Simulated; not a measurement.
Given:

```yaml
crystal:
  lattice:
    - [3.16857, 0.00000, 0.00000]
    - [-1.58429, 2.74406, 0.00000]
    - [0.00000, 0.00000, 6.83282]
  atoms:
    - { symbol: S, position: [0.66667, 0.33333, 0.27119] }
    - { symbol: W, position: [0.00000, 0.00000, 0.50000] }
    - { symbol: S, position: [0.66667, 0.33333, 0.72881] }
```

No spin polarisation.

Computed with r2SCAN+rVV10/PAW, without spin-orbit coupling, earlier PAW set. Γ-centred 12×12×5 mesh, Fermi–Dirac width 0.05 eV.

Problem. Estimate the gap character (in this cell's own zone, which can be folded).

Solution. Indirect, A → k = (0.167, 0.167, 0) in the run's primitive reciprocal basis.

Problem. What band gap does the calculation give?

Solution. 1.49 eV.

With W present, leaving out spin-orbit coupling can change the band edges. Whether these cells are dynamically stable was not tested. The cell was made from WS2 (space group R3m, No. 160; layered, stacked along the Cartesian z axis) by this change: the layers are restacked (one layer a cell, next layer not shifted, start P-6m2; a/√3 is a third of the long diagonal of a hexagonal layer's cell, and shifts in brackets are in units of the in-plane vectors) and relaxed.
